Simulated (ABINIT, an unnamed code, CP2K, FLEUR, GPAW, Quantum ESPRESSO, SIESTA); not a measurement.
**Code comparison for TiB2 (P1, 3 atoms in the cell)**

Self-consistent single point.

```yaml
crystal:
  lattice:
    - [1.51500, -2.62406, 0.00000]
    - [1.51500, 2.62406, 0.00000]
    - [0.00000, 0.00000, 3.23000]
  atoms:
    - { symbol: Ti, position: [0.99067, 0.99826, 0.00354] }
    - { symbol: B, position: [0.33601, 0.65392, 0.47902] }
    - { symbol: B, position: [0.67331, 0.34782, 0.51745] }
```

All programs got the same cell, k-point mesh and kind of occupations (in the unnamed code's words: kpoints.mp_grid.grid = 8 8 7; scf.occupations.method = gaussian; scf.occupations.width = 0.2 eV); potentials, basis and cutoffs are each program's usual ones.

| code | model | pressure (GPa) | largest force (eV/Å) | k-points | cutoff |
|---|---|---|---|---|---|
| FLEUR | PBE, all-electron FLAPW (FLEUR), scalar-relativistic valence | – | 1.535 | 226 | Kmax 4 1/bohr |
| CP2K | PBE, GPW, TZVP-MOLOPT-SR-GTH basis, GTH-PBE potentials (GTH_POTENTIALS) | 0.96 | 1.528 | 226 | grid 600 Ry |
| Quantum ESPRESSO | PBE, SSSP 1.1.2 efficiency (PBE) pseudopotentials | 0.82 | 1.528 | 226 | 50 Ry |
| unnamed code | PBE, default PAW files | 0.85 | 1.532 | 226 | default |
| ABINIT | PBE, norm-conserving pseudopotentials (PseudoDojo nc-sr-05 PBE standard) | 0.95 | 1.538 | 226 | 42 Ha |
| SIESTA | GGA PBE, numerical atomic orbitals TZP, PseudoDojo PBE standard norm-conserving potentials (rewritten from UPF to PSML) | 0.64 | 1.571 | 232 | grid 300 Ry |
| GPAW | PBE, GPAW PAW datasets PBE (gpaw-data 1.0.1) | – | 1.539 | 226 | 900 eV |

Size of the force on each atom (eV/Å): Sizes of forces hide their directions.

| code | Ti1 | B2 | B3 |
|---|---|---|---|
| FLEUR | 0.585 | 1.535 | 1.279 |
| CP2K | 0.589 | 1.528 | 1.268 |
| Quantum ESPRESSO | 0.587 | 1.528 | 1.270 |
| unnamed code | 0.587 | 1.532 | 1.275 |
| ABINIT | 0.588 | 1.538 | 1.279 |
| SIESTA | 0.582 | 1.571 | 1.317 |
| GPAW | 0.589 | 1.539 | 1.280 |

A dash marks a value that a program does not give, or that is left out as unsure.

The spread over the programs that give each value: pressure within 0.32 GPa; largest force within 0.043 eV/Å.

The starting cell has typed, rounded lattice constants, without a prior relaxation at this level. Its atoms were displaced at random from the sites of space group no. 191. On the unnamed code's run: Spin polarisation is off. In the base run, forces exceed 1 eV/Å.

**Question.** Why do the programs differ, and what cannot be compared?

**Answer.** Differences of this kind can come from the potentials, where these differ, and from what each basis and cutoff leave unconverged. The zero of total energies and Fermi levels follows the potentials and each program's conventions, so they are not compared here. CP2K and SIESTA use small atom-centred bases, whose incompleteness enters pressures, forces and empty levels differently from a plane-wave cutoff. FLEUR treats all electrons, but the usual bases taken here (sphere radii, linearisation, local orbitals, empty states) were not tested for convergence, so the values are no reference for the others. The unnamed code's pressure is given at a fixed set of plane waves, as the other plane-wave codes print theirs; with its correction for the finite basis it is 1.07 GPa (the shift of 0.22 GPa shows how far the cutoff is from converged). The pressure of GPAW is left out: its cutoff lies under the one at which its stress was checked. The programs reduce the same mesh by symmetry to different extents, which changes the work and not the result.

The unnamed code is a quantum-chemistry and plane-wave program.

Keys are those of the unnamed code.
